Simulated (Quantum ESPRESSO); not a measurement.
**Short convergence ladders for Ge (R-3m, 2 atoms in the cell)**

```
Ge
1.0
    0.00000     2.84314     2.84314
    2.84314     0.00000     2.84314
    2.84314     2.84314     0.00000
Ge
2
Direct
  0.00508   0.00508   0.00508
  0.25000   0.25000   0.25000
```

Base method: PBE, PSlibrary ultrasoft (PBE) pseudopotentials (plane waves; Quantum ESPRESSO 7.5).

Base settings: ecutwfc = 30 Ry; ecutrho = 180 Ry; occupations = smearing; smearing = fd; degauss = 0.000734986 Ry; potentials = {Ge: Ge.pbe-n-rrkjus_psl.1.0.0.UPF}; K_POINTS = automatic 8 8 8 0 0 0; conv_thr = 1e-10 Ry; mixing_beta = 0.5.

The count of work is k-points × plane waves × bands × iterations; it is no time. Core times come from one kind of shared machine, to one figure; runs under 30 s give none.

**The k-point mesh at a smearing width of 0.3 eV**

In this ladder: degauss = 0.02205 Ry.

Only quantities that move along the ladder and can be compared are tabulated.

| K_POINTS | free energy less the last step's (meV/atom) | pressure (GPa) | largest difference of a force vector from the last step's (eV/Å) | count of work / last | core time / last (rough) |
|---|---|---|---|---|---|
| automatic 4 4 4 0 0 0 | 108.26 | 4.14 | 0.047 | 0.0086 | – |
| automatic 5 5 5 0 0 0 | 38.19 | 3.56 | 0.030 | 0.012 | – |
| automatic 6 6 6 0 0 0 | 14.32 | 3.35 | 0.020 | 0.024 | – |
| automatic 8 8 8 0 0 0 | 2.06 | 3.20 | 0.008 | 0.049 | – |
| automatic 9 9 9 0 0 0 | 0.75 | 3.18 | 0.005 | 0.065 | – |
| automatic 11 11 11 0 0 0 | 0.08 | 3.16 | 0.002 | 0.11 | – |
| automatic 16 16 16 0 0 0 | 0.00 | 3.15 | 0.000 | 0.32 | 0.2 |
| automatic 20 20 20 0 0 0 | 0.00 | 3.15 | 0.000 | 0.60 | 0.7 |
| automatic 24 24 24 0 0 0 | 0.00 | 3.15 | 0.000 | 1.0 | 1 |

Coarsest K_POINTS that holds the pressure within 0.5 GPa of the last step, with all finer ones: automatic 5 5 5 0 0 0, at 0.012 of the last step's count of work; the step before is off by 0.98 GPa.

Coarsest K_POINTS that holds the free energy within 0.5 meV/atom of the last step, with all finer ones: automatic 11 11 11 0 0 0, at 0.11 of the last step's count of work; the step before is off by 0.75 meV/atom.

Coarsest K_POINTS that holds the forces within 0.01 eV/Å of the last step, with all finer ones: automatic 8 8 8 0 0 0, at 0.049 of the last step's count of work; the step before is off by 0.020 eV/Å.

**The width of Gaussian smearing**

In this ladder: smearing = gauss; K_POINTS = automatic 13 13 13 0 0 0.

Narrow widths need finer meshes than wide ones, so the last steps can hold mesh noise.

Only quantities that move along the ladder and can be compared are tabulated; pressure and forces are left out, as mesh noise rules them at narrow widths.

| degauss | free energy less the last step's (meV/atom) | energy extrapolated to zero width less the last step's (meV/atom) |
|---|---|---|
| 0.073499 Ry | -22.78 | 15.57 |
| 0.036749 Ry | -2.56 | 0.96 |
| 0.02205 Ry | -0.76 | 0.03 |
| 0.0147 Ry | -0.33 | 0.00 |
| 0.0073499 Ry | -0.06 | 0.02 |
| 0.0036749 Ry | 0.00 | 0.00 |

Widest degauss that holds the free energy within 0.5 meV/atom of the last step, with all finer ones: 0.0147 Ry; the step before is off by 0.76 meV/atom.

Widest degauss that holds the energy extrapolated to zero width within 0.5 meV/atom of the last step, with all finer ones: 0.02205 Ry; the step before is off by 0.96 meV/atom.

**The width of cold smearing**

In this ladder: smearing = cold; K_POINTS = automatic 13 13 13 0 0 0.

Narrow widths need finer meshes than wide ones, so the last steps can hold mesh noise.

Only quantities that move along the ladder and can be compared are tabulated; pressure and forces are left out, as mesh noise rules them at narrow widths.

```csv
degauss,free energy less the last step's (meV/atom)
0.036749 Ry,1.93
0.02205 Ry,-0.13
0.0147 Ry,-0.35
0.0073499 Ry,-0.36
0.0036749 Ry,0.00
```

Widest degauss that holds the free energy within 1 meV/atom of the last step, with all finer ones: 0.02205 Ry; the step before is off by 1.9 meV/atom.

On the base run: the starting cell has typed, rounded lattice constants, without a prior relaxation at this level. Its lattice was rescaled by up to half a per cent. One atom was moved a little off its site on purpose.

Left out of this page: 3 runs of the series outside the window shown, repeating another row's setting, or not comparable; 1 run of the series failed or unconverged; 1 run of the series unsound by tests on forces, stress, charge or solver warnings.
